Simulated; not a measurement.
**A computed series for WC: response to strain**

Take WC (space group P-6m2, No. 187; relaxed with 0.1 eV smearing) as the base.

```xyz
2
Lattice="2.9127 0.0000 0.0000 -1.4563 2.5225 0.0000 0.0000 0.0000 2.8354" Properties=species:S:1:pos:R:3 pbc="T T T"
W      0.0000     0.0000     0.0000
C      0.0000     1.6816     1.4177
```

Cartesian axes are those of the cell as printed.

Strains are applied to the cell and any free atomic positions relax.

Method: r2SCAN, no spin-orbit coupling.

Candidates:
(a) uniaxial strain ε_xx = −0.50 %
(b) uniaxial strain ε_xx = −1.50 %
(c) uniaxial strain ε_xx = −3.00 %
(d) uniaxial strain ε_xx = −2.00 %

Notes on the quantities. energy relative to the base: free energy F.

Question: Order them by energy relative to the base, highest first.

Answer: (c) uniaxial strain ε_xx = −3.00 % (+23 meV/atom), (d) uniaxial strain ε_xx = −2.00 % (+10 meV/atom), (b) uniaxial strain ε_xx = −1.50 % (+5.6 meV/atom), (a) uniaxial strain ε_xx = −0.50 % (+0.6 meV/atom)

No phonon test of stability was made. All final runs are without spin polarisation.
